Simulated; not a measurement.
Start from W in the bcc (W type) structure (space group Im-3m, No. 229; a = 3.184 Å; relaxed with 0.1 eV smearing). Axes: x, y, z lie along the cube axes.

All numbers come from PBE (PAW; 420 eV plane waves; without spin-orbit coupling).

For the base:

The shortest interatomic distance is 2.757 Å.

One thing is altered: compressive biaxial strain of 3.08 % in the plane normal to [001], as in epitaxy on a mismatched substrate; the out-of-plane cell vector and the atoms relax.

What happens to the shortest interatomic distance?

The shortest interatomic distance drops by 0.030 Å (2.757 Å → 2.727 Å).

How does this affect the energy relative to the base?

The energy increases by 55 meV/atom.

Stability against distortions was not tested. All final runs are without spin polarisation.
